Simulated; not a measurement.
Cell and atoms of amorphous carbon (C$_{64}$):

```xyz
64
Lattice="8.0865 0.0000 0.0000 0.0000 8.0865 0.0000 0.0000 0.0000 8.0865" Properties=species:S:1:pos:R:3 pbc="T T T"
C      7.3415     3.8221     7.0651
C      1.1152     4.1604     4.4288
C      2.8412     7.3454     3.3159
C      1.5978     5.8906     1.2284
C      5.8760     1.7440     5.5176
C      5.7456     7.7075     0.2262
C      2.8073     1.2448     7.6292
C      7.0784     3.6085     3.3326
C      4.3834     4.5231     6.9070
C      5.6590     1.9657     0.0169
C      4.4354     3.7828     5.7251
C      4.9522     6.0215     2.6411
C      3.5651     7.7961     4.5448
C      5.7369     4.1294     1.1171
C      0.5713     4.1100     7.7912
C      3.5275     6.1409     2.6202
C      1.3666     7.2649     1.4700
C      4.5420     3.4175     1.6115
C      1.1829     3.3810     3.1382
C      5.7015     3.2243     5.2048
C      5.3429     7.9516     7.0490
C      1.6364     6.9584     4.1814
C      4.6463     7.0067     4.8708
C      5.7007     5.4519     1.4483
C      1.9255     4.0369     6.9870
C      2.0740     1.5464     1.7601
C      7.6961     4.2149     4.5672
C      3.3728     4.2822     1.0383
C      1.0620     5.7373     4.2893
C      4.4608     2.1627     0.8871
C      5.1098     6.8104     6.2455
C      8.0741     3.3889     2.3582
C      3.2386     1.5596     0.8111
C      5.1741     1.2805     6.7344
C      5.7697     3.3471     3.7153
C      6.7090     0.9445     4.9094
C      7.6091     6.3671     0.3881
C      7.4637     7.9606     4.6512
C      6.3814     0.8156     0.6520
C      3.2639     3.4300     5.0390
C      7.7008     0.7215     0.9571
C      5.3004     5.7080     7.0737
C      1.5240     0.6243     5.9119
C      2.1174     0.0651     2.2066
C      4.5913     3.1430     3.0496
C      5.5078     6.5111     3.8130
C      6.5917     3.2457     0.1717
C      0.0834     7.5131     0.9286
C      0.8176     7.9886     4.9405
C      7.7467     5.6845     4.3719
C      6.8995     6.7061     4.1394
C      3.3818     2.8966     3.6940
C      0.7138     1.6763     0.6772
C      0.0140     3.0427     0.8572
C      2.8284     5.3790     1.6903
C      2.2374     2.5920     2.8575
C      0.5604     5.3935     0.4361
C      3.1591     4.2713     7.6716
C      3.6946     1.1390     6.5476
C      2.0156     3.8031     5.5709
C      1.4591     1.1813     7.3345
C      2.9661     0.5540     5.5526
C      6.0889     6.2698     0.2726
C      6.9766     3.7900     5.7735
```

Computed with PBE, scalar-relativistic without spin-orbit coupling (plane waves to 420 eV, PAW).

A CHGNet melt-quench gave the starting glass, which DFT then relaxed. The hot cell started wider than the set density and was brought back towards it in steps. It is the lowest in DFT energy of 2 quenches. It is a model cell: composition and starting density were chosen by hand, and all elements were melted together. No dispersion term was used. A short ab initio anneal came between quench and relaxation. Its density started from a set value of 2.47 and ended at 2.41 g/cm³. The quench (nominally 1600 K/ps over its main leg) was far faster than any real one, so the model tends to hold more defects than a real film. A cell of this size samples the disorder only roughly. The volume was held where the preparation left it, at a PBE pressure of 7.6 GPa. Stress components on the final sampling reach 12.0 GPa. On a 2×2×2 Γ-centred mesh force components of up to 0.41 eV/Å stay, since the relaxation ran on one k-point at (1/4, 1/4, 1/4).

Neighbours within C-C 1.82 Å count as bonded.

Give the coordination numbers, mean bond lengths and angles.


| Quantity | Value |
|---|---|
| Mean coordination of C | 3.19 (1 with 2, 50 with 3, 13 with 4) |
| Mean C-C bond | 1.464 Å (spread 0.082 Å, 102 counted) |
| Bond angle at C | mean 116.1°, spread 11.7° |

Which atoms depart from the most common coordination of their element?

C2 has 4 (C60 1.50 Å, C19 1.51 Å, C27 1.51 Å, C29 1.58 Å); C3 has 4 (C13 1.50 Å, C22 1.53 Å, C44 1.55 Å, C16 1.55 Å); C10 has 4 (C30 1.49 Å, C39 1.50 Å, C47 1.59 Å, C34 1.61 Å); C15 has 4 (C57 1.48 Å, C1 1.53 Å, C25 1.58 Å, C54 1.67 Å); C18 has 4 (C30 1.45 Å, C45 1.46 Å, C14 1.48 Å, C28 1.56 Å); C20 has 4 (C11 1.48 Å, C35 1.50 Å, C64 1.51 Å, C5 1.52 Å); C26 has 4 (C33 1.50 Å, C56 1.52 Å, C44 1.55 Å, C53 1.74 Å); C27 has 4 (C64 1.47 Å, C50 1.48 Å, C8 1.51 Å, C2 1.51 Å); C34 has 4 (C21 1.46 Å, C5 1.48 Å, C59 1.50 Å, C10 1.61 Å); C36 has 2 (C5 1.30 Å, C38 1.33 Å); C47 has 4 (C1 1.52 Å, C14 1.55 Å, C10 1.59 Å, C54 1.67 Å); C53 has 4 (C41 1.48 Å, C54 1.55 Å, C61 1.69 Å, C26 1.74 Å); C54 has 4 (C32 1.54 Å, C53 1.55 Å, C15 1.67 Å, C47 1.67 Å); C63 has 4 (C6 1.48 Å, C24 1.48 Å, C37 1.53 Å, C42 1.61 Å).
